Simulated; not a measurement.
wurtzite ZnS, (11-20) cell, strained to CdS (ZnS held in this type, which need not be the stable form; held in plane at the lattice of CdS): strain +9.13 and +8.30 % in plane, -4.53 % along the normal after relaxing.

```
CELL_PARAMETERS angstrom
      7.26807     0.00000     0.00000
      0.00000     6.82890     0.00000
      0.00000     0.00000     3.67113
ATOMIC_POSITIONS crystal
  Zn 0.00179 0.00247 0.00000
  S  0.98877 0.37353 0.00000
  Zn 0.66488 0.50247 0.00000
  S  0.67789 0.87353 0.00000
  Zn 0.50179 0.00247 0.50000
  S  0.48877 0.37353 0.50000
  Zn 0.16488 0.50247 0.50000
  S  0.17789 0.87353 0.50000
```

Values marked by level come from PBE (plane waves to 420 eV, PAW); r2SCAN (plane waves to 500 eV, PAW); HSE06 (plane waves to 420 eV, PAW). Geometries and values that name no level are of the first. Spin–orbit coupling is left out; PBE gaps are too small against experiment. Its k-point mesh 4×5×9, Fermi–Dirac width 0.01 eV. HSE06 ran on meshes of its own (3×3×6); its edges and gaps are taken over the mesh and over extra points off it, mostly where PBE has its edges.

All levels ran on one geometry.

| level | mesh | gap (eV) | valence edge over the mean potential (eV) | conduction edge (eV) |
|---|---|---|---|---|
| PBE | 4×5×9 | 0.98 | 1.55 | 2.53 |
| r2SCAN | 4×5×9 | 1.47 | 1.28 | 2.76 |
| HSE06 | 3×3×6 | 2.09 | 0.88 | 2.97 |
